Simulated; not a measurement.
Surface energy of the (100) surface of cubic CsPbBr3 (the high-temperature phase; at room temperature and below the crystal is orthorhombic) in its 1x1 cell (cut with top plane Br + Cs, bottom plane 2 Br + Pb), relaxed from an ideal cut (the real face may reconstruct), with unlike faces, outermost plane spacing 3.00 Å in the ideal cut, worked from total energies, which count from the potentials' own zero.

These are PBE (plane waves to 420 eV, PAW) values and carry that method's errors.

Slab: 15 atoms, Br9Cs3Pb3, 15.0 Å thick at the start; k 4x4x1, smearing 0.025 eV, dipole-corrected; all atoms relaxed; start symmetry kept, larger cells not searched; the bulk cell is held at its ideal cubic sites, so any bulk-like distortion in the relaxed slab lowers the surface energy; no spin, no spin-orbit, no U.

```tsv
quantity	value
slab, Br9Cs3Pb3	-77799.4138 eV
bulk cell, Br3CsPb, on the slab's in-plane mesh	-25933.2519 eV
area of one face	36.000 Å²
```

### Question
What surface energy follows, as the mean over the slab's two faces?

### Answer
the slab holds N = 3 bulk cells, so E(slab) − N·E(bulk) = 0.342 eV. Divided by 2A = 72.00 Å² this is 4.7 meV/Å², and with 1 eV/Å² = 16.02 J/m², γ = 0.08 J/m².
